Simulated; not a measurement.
Take BAs in the zinc blende structure (space group F-43m, No. 216; a = 4.8094 Å) as the base. Axes: x, y, z lie along the cube axes.

(Cell as relaxed with PBE.)

Levels (PAW, earlier PAW set): PBE (420 eV, without spin-orbit coupling); r2SCAN (500 eV, no SOC).

Each level relaxes its own structure.

```tsv
base	PBE	r2SCAN
volume per atom	13.91 Å³	13.67 Å³
lattice parameter a	480.9 pm	478.3 pm
band gap	1.21 eV	1.38 eV
```

The change: biaxial strain +2.68 %, plane normal [111], relaxed out of plane (Cartesian); in-plane vectors clamped, the third vector and the atoms free.

```tsv
quantity	PBE	r2SCAN
out-of-plane strain	-0.54 %	-0.52 %
band gap	1.10 eV	1.27 eV
valence-band top at Γ (three highest levels, from the VBM)	0.00, -0.17, -0.17 eV	0.00, -0.18, -0.18 eV
energy relative to the base (free energy F)	+20 meV/atom	+22 meV/atom
```

PBE's band gap lies 0.17 eV below r2SCAN's; PBE's energy relative to the base lies 1.3 meV/atom below r2SCAN's. Neither level is exact; r2SCAN is the comparison here, not a measurement.

Whether these cells are dynamically stable was not tested.
